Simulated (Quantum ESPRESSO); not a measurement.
Output of a Quantum ESPRESSO run (abridged):

```
     Message from routine setup:
     using ibrav=0 with symmetry is DISCOURAGED, use correct ibrav instead
     G-vector sticks info
     --------------------
     sticks:   dense  smooth     PW     G-vecs:    dense   smooth      PW
     Sum         475     379    121                 6855     4957     941

     bravais-lattice index     =            0
     lattice parameter (alat)  =       5.8848  a.u.
     unit-cell volume          =     144.1048 (a.u.)^3
     number of atoms/cell      =            1
     number of atomic types    =            1
     number of electrons       =         3.00
     number of Kohn-Sham states=            6
     kinetic-energy cutoff     =      40.0000  Ry
     charge density cutoff     =     200.0000  Ry
     scf convergence threshold =      1.0E-10
     mixing beta               =       0.4000
     number of iterations used =            8  plain     mixing
     Exchange-correlation= SLA  PW   PSX  PSC
                           (   1   4  10   8   0   0   0)

     crystal axes: (cart. coord. in units of alat)
               a(1) = (   0.000000   0.707107   0.707107 )
               a(2) = (   0.707107   0.000000   0.707107 )
               a(3) = (   0.707107   0.707107   0.000000 )

     reciprocal axes: (cart. coord. in units 2 pi/alat)
               b(1) = ( -0.707107  0.707107  0.707107 )
               b(2) = (  0.707107 -0.707107  0.707107 )
               b(3) = (  0.707107  0.707107 -0.707107 )

     ./li_pbesol_v1.4.uspp.F.UPF
     Pseudo is Ultrasoft, Zval =  3.0
     Using radial grid of  751 points,  5 beta functions with:
     Q(r) pseudized with 10 coefficients,  rinner =    1.150   1.150   1.150

     atomic species   valence    mass     pseudopotential
     Li                3.00     6.94000     Li( 1.00)

     48 Sym. Ops., with inversion, found

   Cartesian axes

     site n.     atom                  positions (alat units)
         1        Li     tau(   1) = (   0.0000000   0.0000000   0.0000000  )

     number of k points=    47  Gaussian smearing, width (Ry)=  0.0200
                       cart. coord. in units 2pi/alat
        k(    1) = (   0.0000000   0.0000000   0.0000000), wk =   0.0020000
        k(    2) = (   0.0707107   0.0707107  -0.0707107), wk =   0.0160000
        k(    3) = (   0.1414214   0.1414214  -0.1414214), wk =   0.0160000
   [... 44 lines left out ...]

     Dense  grid:     6855 G-vectors     FFT dimensions: (  27,  27,  27)

     Smooth grid:     4957 G-vectors     FFT dimensions: (  24,  24,  24)

     Initial potential from superposition of free atoms

     starting charge       2.5492, renormalised to       3.0000

     Self-consistent Calculation

     iteration #  1     ecut=    40.00 Ry     beta= 0.40
     Davidson diagonalization with overlap
     ethr =  1.00E-02,  avg # of iterations =  6.3

     total energy              =     -14.40201675 Ry
     estimated scf accuracy    <       0.16386178 Ry

     iteration #  2     ecut=    40.00 Ry     beta= 0.40
     Davidson diagonalization with overlap
     ethr =  5.46E-03,  avg # of iterations =  1.0

     total energy              =     -14.36536154 Ry
     estimated scf accuracy    <       0.05009465 Ry

     iteration #  3     ecut=    40.00 Ry     beta= 0.40
     Davidson diagonalization with overlap
     ethr =  1.67E-03,  avg # of iterations =  1.1

     total energy              =     -14.37017003 Ry
     estimated scf accuracy    <       0.00014743 Ry

   [... 4 blocks of this kind left out ...]

     iteration #  8     ecut=    40.00 Ry     beta= 0.40
     Davidson diagonalization with overlap
     ethr =  8.39E-10,  avg # of iterations =  1.6

     total energy              =     -14.37061476 Ry
     estimated scf accuracy    <          4.8E-10 Ry

     iteration #  9     ecut=    40.00 Ry     beta= 0.40
     Davidson diagonalization with overlap
     ethr =  1.60E-11,  avg # of iterations =  2.0

     End of self-consistent calculation

          k = 0.0000 0.0000 0.0000 (   609 PWs)   bands (ev):

   -45.2639  -2.7130  14.6836  14.6836  14.6836  18.4098

          k = 0.0707 0.0707-0.0707 (   612 PWs)   bands (ev):

   -45.2624  -2.5376  12.9540  14.3229  14.3229  17.6455

   [... 45 blocks of this kind left out ...]

     the Fermi energy is     0.7239 ev

!    total energy              =     -14.37061477 Ry
     estimated scf accuracy    <          4.7E-12 Ry
     smearing contrib. (-TS)   =      -0.00141288 Ry
     internal energy E=F+TS    =     -14.36920188 Ry

     The total energy is F=E-TS. E is the sum of the following terms:
     one-electron contribution =      -9.82527796 Ry
     hartree contribution      =       3.68250448 Ry
     xc contribution           =      -3.26824473 Ry
     ewald contribution        =      -4.95818367 Ry

     convergence has been achieved in   9 iterations

     Forces acting on atoms (cartesian axes, Ry/au):

     atom    1 type  1   force =     0.00000000    0.00000000    0.00000000

     Total force =     0.000000     Total SCF correction =     0.000000

          total   stress  (Ry/bohr**3)                   (kbar)     P=       -6.61
  -0.00004496   0.00000000   0.00000000           -6.61        0.00        0.00
   0.00000000  -0.00004496   0.00000000            0.00       -6.61        0.00
   0.00000000   0.00000000  -0.00004496            0.00        0.00       -6.61

   JOB DONE.
```

Task: Write an input that gives this output.

Result: Other spellings and defaults could give the same log, and not every line can be read from it. The input that was run (DFT, PBEsol, plane waves, GBRV 1.5 ultrasoft (PBESOL) pseudopotentials):

```fortran
&control
   calculation = 'scf',
   prefix = 'li',
   outdir = './tmp/',
   pseudo_dir = './',
   tprnfor = .true.,
   tstress = .true.,
/
&system
   ibrav = 0,
   nat = 1,
   ntyp = 1,
   ecutwfc = 40,
   ecutrho = 200,
   occupations = 'smearing',
   smearing = 'gauss',
   degauss = 0.019992,
/
&electrons
   conv_thr = 1.0d-10,
   mixing_beta = 0.4,
/
ATOMIC_SPECIES
Li     6.9400  li_pbesol_v1.4.uspp.F.UPF
CELL_PARAMETERS angstrom
   0.00000000     2.20200000     2.20200000
   2.20200000     0.00000000     2.20200000
   2.20200000     2.20200000     0.00000000
ATOMIC_POSITIONS angstrom
Li    0.00000000    0.00000000    0.00000000
K_POINTS automatic
10 10 10  0 0 0
```

The starting cell comes from a database of published, mostly measured structures (it also holds non-ambient and calculated ones), without a prior relaxation at this level.
